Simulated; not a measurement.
The reference is HgI$_{2}$ in the 2H-MoS2 type structure (space group P6_3/mmc, No. 194; a = 4.071 Å, c = 13.559 Å; a hypothetical phase, not in the database extracts checked; layered, stacked along the Cartesian z axis).

Modification: the layers are restacked (two layers a cell, second shifted by a/√3 one way, start P-6m2; a/√3 is a third of the long diagonal of a hexagonal layer's cell, and shifts in brackets are in units of the in-plane vectors) and relaxed.

Levels (PAW, earlier PAW set): PBEsol-D3(BJ) (420 eV, without spin-orbit coupling); r2SCAN (500 eV, without spin-orbit coupling).

The geometry is relaxed with PBEsol-D3(BJ).

* **PBEsol-D3(BJ) band gap**: 0.27 eV
* **PBEsol-D3(BJ) width of the top valence band**: 0.81 eV
* **PBEsol-D3(BJ) smallest direct gap**: 0.58 eV
* **PBEsol-D3(BJ) gap character**: indirect, K–Γ (46 % along) → M

Question: Predict the band gap, width of the top valence band, smallest direct gap and gap character from r2SCAN.

Answer: The band gap grows by 0.293 eV to 0.57 eV; the width of the top valence band hardly moves (0.81 eV against 0.80 eV); the smallest direct gap rises by 0.287 eV (0.58 eV → 0.86 eV); the gap character (in this cell's own zone, which can be folded) is still indirect, K–Γ (46 % along) → M.

Single points use the geometry relaxed with PBEsol-D3(BJ). Spin-orbit coupling, missing from the scalar runs, can matter with Hg and I. Whether these cells are dynamically stable was not tested. The final runs are not spin-polarised. A zero or small gap of HgI2 can be the functional's error rather than a property of the material. Labels are those of the standard path for the cell's own space group.
